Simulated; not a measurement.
Short convergence ladders for YSi2Rh3 (P6/mmm, 6 atoms in the cell)

```
CELL_PARAMETERS angstrom
      5.45552     0.00000     0.00000
     -2.72776     4.72462     0.00000
      0.00000     0.00000     3.59293
ATOMIC_POSITIONS crystal
  Y  0.00000 0.00000 0.00000
  Si 0.66667 0.33333 0.00000
  Si 0.33333 0.66667 0.00000
  Rh 0.00000 0.50000 0.50000
  Rh 0.50000 0.00000 0.50000
  Rh 0.50000 0.50000 0.50000
```

Base method: LDA (PW92), default PAW files made with PBE (plane waves).

Base settings: basis.ecutwfc = 30.9 Ry; kpoints.mp_grid.grid = 7 7 9; hamiltonian.xc = lda; hamiltonian.pseudopotentials = {kind: paw} (the program's default PAW files); scf.occupations.method = fermi_dirac; scf.occupations.width = 0.0073 Ry.

Core times come from one kind of shared machine, to one figure; runs under 30 s give none.

**Zone-centre phonons against the cutoff**

In this ladder: phonons.method = dfpt.

The mesh stays at the base's, so the ladder's end is converged at best in this setting alone.

Frequencies are those of the unrelaxed cell, without the LO-TO term of polar crystals.

Only quantities that move along the ladder and can be compared are tabulated.

```tsv
basis.ecutwfc	highest zone-centre frequency (cm⁻¹)	lowest optical frequency (cm⁻¹)	core time / last (rough)
15.4 Ry	449.3	36.1	0.09
18.4 Ry	430.9	35.3	0.07
21.7 Ry	435.9	62.2	0.1
26.1 Ry	438.5	59.8	0.2
30.9 Ry	438.9	59.7	0.3
37.1 Ry	438.8	59.7	0.4
46.3 Ry	438.8	59.7	1
```

Coarsest basis.ecutwfc that holds the highest zone-centre frequency within 2 cm⁻¹ of the last step, with all finer ones: 26.1 Ry, at about 0.2 of the last step's time; the step before is off by 2.9 cm⁻¹.

Coarsest basis.ecutwfc that holds the lowest optical frequency within 1 cm⁻¹ of the last step, with all finer ones: 26.1 Ry, at about 0.2 of the last step's time; the step before is off by 2.5 cm⁻¹.

**Zone-centre phonons against the mesh**

In this ladder: phonons.method = dfpt.

Frequencies are those of the unrelaxed cell, without the LO-TO term of polar crystals.

Only quantities that move along the ladder and can be compared are tabulated.

| kpoints.mp_grid.grid | highest zone-centre frequency (cm⁻¹) | lowest optical frequency (cm⁻¹) |
|---|---|---|
| 2 2 3 | 440.4 | 62.5 |
| 3 3 4 | 442.4 | 58.4 |
| 5 5 6 | 438.6 | 56.8 |
| 8 8 11 | 439.7 | 61.2 |

Coarsest kpoints.mp_grid.grid that holds the highest zone-centre frequency within 2 cm⁻¹: not settled: the last two steps still differ by 1.1 cm⁻¹, over half the tolerance, so the ladder does not show it.

Coarsest kpoints.mp_grid.grid that holds the lowest optical frequency within 2 cm⁻¹: not settled: the last two steps still differ by 4.5 cm⁻¹, over half the tolerance, so the ladder does not show it.

**The force threshold of a relaxation**

On YSi2Rh3 (P6mm, 6 atoms in the cell): one atom moved by 0.15 angstrom.

In this ladder: relax = atoms.

The mesh stays at the base's, so the ladder's end is converged at best in this setting alone.

Only quantities that move along the ladder and can be compared are tabulated.

```csv
relax.f_tol,free energy less the last step's (meV/atom),largest force left (eV/Å),relaxation steps
0.2 eV/Å,1.85,0.1514,2
0.1 eV/Å,0.40,0.0682,2
0.05 eV/Å,0.00,0.0058,3
0.02 eV/Å,0.00,0.0057,3
0.005 eV/Å,0.00,0.0005,4
0.001 eV/Å,0.00,0.0005,4
```

Coarsest relax.f_tol that holds the free energy within 0.2 meV/atom of the last step, with all finer ones: 0.05 eV/Å; the step before is off by 0.40 meV/atom.

Coarsest relax.f_tol that holds the largest force left within 0.02 eV/Å of the last step, with all finer ones: 0.05 eV/Å; the step before is off by 0.068 eV/Å.

On the base run: the starting cell comes from a database of computed structures (which also holds hypothetical and non-ambient phases and stackings), without a prior relaxation at this level. Its lattice was rescaled by up to half a per cent. Spin polarisation is off.

Keys are those of the program.
